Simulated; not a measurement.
Take CaSe in the rock salt structure (space group Fm-3m, No. 225; a = 5.958 Å) as the base. Axes: x, y, z lie along the cube axes.

Computed with DFT with PBE, PAW potentials and a 420 eV plane-wave cutoff, no SOC.

For the base:

| Quantity | Result |
|---|---|
| Band gap | 2.08 eV |
| Smallest direct gap | 3.00 eV |

Now apply this change: uniaxial strain ε_zz = −0.50 %, all other strain components held at zero, atoms relaxed at fixed cell.

Q: Estimate the effect on the band gap, smallest direct gap and energy relative to the base.

A: The band gap decreases by 0.01 eV, from 2.08 eV to 2.07 eV; the smallest direct gap drops by 0.02 eV (3.00 eV → 2.98 eV); the energy is nearly the same.

Whether these cells are dynamically stable was not tested.
